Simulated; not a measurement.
# Sn: energy against volume

Sn (diamond, Fd-3m, 34.969 Å³/atom at rest, cube axes along x, y and z) under an equal strain ε along all three axes. PBEsol in a plane-wave DFT program (PAW, default set), 420 eV, 15×15×15 Γ-centred mesh, Fermi-Dirac smearing 0.10 eV; ions are relaxed within the symmetry of each cell.

Here V stands for volume and E for E less E0.

| volume (Å³/atom) | E less E0 (meV/atom) | pressure (GPa) |
|---|---|---|
| 32.912 | 17.45 | 2.93 |
| 33.419 | 9.58 | 2.11 |
| 33.930 | 4.13 | 1.36 |
| 34.447 | 0.98 | 0.66 |
| 34.969 | 0.00 | 0.01 |
| 35.496 | 1.06 | -0.59 |
| 36.028 | 4.05 | -1.14 |
| 36.566 | 8.86 | -1.65 |
| 37.109 | 15.40 | -2.13 |
| 38.211 | ? | ? |

Taking the third-order Birch-Murnaghan form, a cubic in V^(-2/3) for E over the 9 complete rows: With u = V^(-2/3) - 0.0936, the rows have u = 0.0037712, 0.0027839, 0.0018137, 0.0008566, -0.0000857, -0.0010136, -0.0019273, -0.0028287, -0.0037164. Least squares gives E = 0.001 + 138.5·u + 1171055·u² + 5107061·u³. Residuals (row less fit): -0.002, 0.007, -0.005, -0.002, 0.002, 0.002, 0.003, -0.004, 0.002; standard error 0.005 (degrees of freedom: 5). Its minimum lies at u = -0.0000592, so V0 = (0.0935408)^(-3/2) = 34.95. There d²E/du² = 2340000, so B0 = (4/9) × 34.95^(-7/3) × 2340000 × 0.160218 = 41.7 GPa (the last factor turns the table's units into GPa).

### Question
Predict the withheld E at V = 38.211 from the fit, and compare with the calculation.

### Answer
u = -0.0054530, so E = 0.001 + 138.5 × (-0.0054530) + 1171055 × (-0.0054530)² + 5107061 × (-0.0054530)³ = 33.239 meV/atom. The calculation gives 33.22 meV/atom, 0.019 meV/atom below the prediction (0.1 % of the range of E in the table). The row lies outside the fitted rows, so this is an extrapolation. The fitted rows scatter only by rounding.

This level leaves no gap over 0.05 eV at strain -2.00, -1.50, -1.00, -0.50, 0.00, 0.50, 1.00, 1.50, 2.00, 3.00 %, where the mesh may be coarse. Other structures, which can take over under pressure, weren't tried. Sn is here grey tin, stable below 13 °C. Rows are the converged runs of the series near zero and its far end; series whose fitted rows scatter by over a few per cent of the range, as at a crossing or softening among them, aren't shown in this form.
